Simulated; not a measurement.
A bare Na wire along [100], 21 atoms a period, relaxed period 3.963 Å, atoms kept at the unstrained wire's positions across the axis at each strain.

```csv
strain,energy (meV a period),axial force (nN)
-0.015,+6.3,-0.35
+0.015,+7.5,+0.39
```

The numbers are results of PBE (plane waves to 420 eV, PAW), not measurements. Mesh 1×1×16. No spin polarisation. It repeats along c; a and b span vacuum. An idealised model, cut from the bulk lattice. Symmetry and one short period hold its shape; lower forms weren't sought. Buckling under compression is shut out by symmetry and the short period. Energies are free energies at a Fermi–Dirac width of 0.05 eV, from the unstrained cell.

Largest distance between nuclei across the axis 13.2 Å.

Task: Work out the axial stiffness dF/dε in two ways, and what it means for a modulus.

Result: From the forces: (+0.39 − (-0.35))/0.030 = 24.7 nN. From the energies: (E₊ + E₋)/(ε² c) = 0.0138 eV/(0.015² × 3.963 Å) = 15.48 eV/Å = 24.8 nN. The two agree to within 1 %, which checks forces against energies but not the k-mesh, which both share: with many bands crossing the Fermi level and a narrow smearing, 16 points along the axis may leave a sizeable error in the stiffness, and no denser mesh was tried. This is a clamped stiffness: the wire can't contract or widen sideways, so at the same mesh it is an upper bound on that of a wire free to do so, and the moduli from it aren't Young's moduli. A modulus needs an area, which is a convention at this size: a disc as wide as the nuclei (13.2 Å) gives 18 GPa, one 2.5 Å wider 13 GPa.
